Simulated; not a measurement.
A structure of Au-slab on ZrN(111), Zr-ended-slab (a run towards one local minimum of the spacing) (the planes next to the gap being Zr below and Au above; layers strained to one cell) off equilibrium:

```xyz
37
Lattice="5.5596 0.0000 0.0000 -2.7798 4.8148 0.0000 0.0000 0.0000 35.6720" Properties=species:S:1:pos:R:3 pbc="T T T"
Zr     0.9266     1.6049     9.0000
Zr     0.9266     4.8148     9.0000
Zr    -1.8532     3.2099     9.0000
N     -0.9266     4.8148    10.3221
N      1.8532     3.2099    10.3221
N     -0.9266     1.6049    10.3221
Zr     0.0000     0.0000    11.6443
Zr     0.0000     3.2099    11.6443
Zr     2.7798     1.6049    11.6443
N      0.9266     1.6049    12.9664
N      0.9266     4.8148    12.9664
N     -1.8532     3.2099    12.9664
Zr    -0.9266     4.8148    14.2885
Zr     1.8532     3.2099    14.2885
Zr    -0.9266     1.6049    14.2885
N      0.0000     0.0000    15.6107
N      0.0000     3.2099    15.6107
N      2.7798     1.6049    15.6107
Zr     0.9266     1.6049    16.9328
Zr     0.9266     4.8148    16.9328
Zr    -1.8532     3.2099    16.9328
Au     0.0000     1.6049    19.5710
Au    -1.3899     4.0123    19.5710
Au     2.7798     1.6049    19.5710
Au     1.3899     4.0123    19.5710
Au     0.0000     3.2099    21.9381
Au     1.3899     0.8025    21.9381
Au     2.7798     3.2099    21.9381
Au     4.1697     0.8025    21.9381
Au     1.3899     2.4074    24.3053
Au     2.7798     0.0000    24.3053
Au     4.1697     2.4074    24.3053
Au     5.5596     0.0000    24.3053
Au     0.0000     1.6049    26.6724
Au    -1.3899     4.0123    26.6724
Au     2.7798     1.6049    26.6724
Au     1.3899     4.0123    26.6724
```

The numbers are results of PBE+D3(BJ) (plane waves to 420 eV, PAW), not measurements. No spin–orbit coupling. Its k-point mesh 7×7×1, Fermi–Dirac width 0.05 eV. A dipole correction is on.

**Question.** What forces act on the atoms (eV/Å, in the order given)?

**Answer.** 
```csv
atom,Fx,Fy,Fz
Zr1,0.004,0.000,0.810
Zr2,-0.002,0.003,0.810
Zr3,-0.002,-0.003,0.810
N4,0.001,0.001,-0.145
N5,0.000,-0.002,-0.145
N6,-0.002,0.001,-0.145
Zr7,0.000,0.000,-1.143
Zr8,0.000,0.000,-1.150
Zr9,0.000,0.000,-1.115
N10,0.001,0.002,0.002
N11,-0.002,0.000,0.002
N12,0.001,-0.002,0.002
Zr13,0.010,0.008,1.138
Zr14,0.002,-0.013,1.138
Zr15,-0.012,0.005,1.138
N16,0.000,0.000,0.219
N17,0.000,0.000,0.220
N18,0.000,0.000,0.000
Zr19,0.524,-0.005,-0.295
Zr20,-0.258,0.456,-0.295
Zr21,-0.266,-0.452,-0.295
Au22,-0.466,-0.016,-1.024
Au23,0.219,0.412,-1.024
Au24,0.000,0.000,-1.722
Au25,0.247,-0.396,-1.024
Au26,0.000,0.000,0.208
Au27,0.038,0.028,0.172
Au28,0.005,-0.047,0.172
Au29,-0.043,0.019,0.172
Au30,0.006,0.025,-0.151
Au31,-0.025,-0.007,-0.151
Au32,0.018,-0.018,-0.151
Au33,0.000,0.000,-0.177
Au34,-0.007,-0.003,0.786
Au35,0.001,0.008,0.786
Au36,0.000,0.000,0.785
Au37,0.006,-0.004,0.786
```
